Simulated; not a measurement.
**EuO: 6 layers**

Take EuO in the rock salt structure (space group Fm-3m, No. 225; a = 5.0469 Å; ferromagnetic) as the base. Axes: x, y, z lie along the cube axes.

The change: a free-standing slab of 6 layers (12 atoms, 2 a layer) is cut normal to the z axis, with 15 Å of vacuum and the in-plane cell held at bulk.

Level of theory: plane-wave PAW DFT at the r2SCAN level (unnamed code 500 eV), scalar-relativistic without spin-orbit coupling. Settings: 13×13×1 k-points, 0.05 eV Fermi–Dirac smearing, for the changed cell.

```csv
quantity,base,changed,shift
shortest interatomic distance,2.523 Å,2.398 Å,-0.1257 Å
band gap,zero,zero,–
magnetic state,ferromagnetic,ferromagnetic,–
largest site moment,6.65 μB,6.66 μB,+0.01 μB
excess energy per area of both faces (slab less bulk energy over the cell's area: twice a surface energy) (uncertain by up to 0.2 J/m²),–,1.3 J/m²,–
thickness between the outermost nuclei,–,12.64 Å,–
change of the spacing d12 from its bulk value of 2.523 Å,–,-3.5 %,–
change of the spacing d23 from its bulk value of 2.523 Å,–,+1.4 %,–
```

The magnetic state is the one reached from the starting moments; the real material's order can differ, and small cells can't hold many antiferromagnetic ones. The state of the 4f shell was not checked for lower solutions. Slab and bulk use different k-meshes, which limits the precision of the excess energy. Whether these cells are dynamically stable was not tested. No Hubbard U is applied, and correlation can decide whether such a compound is a metal.
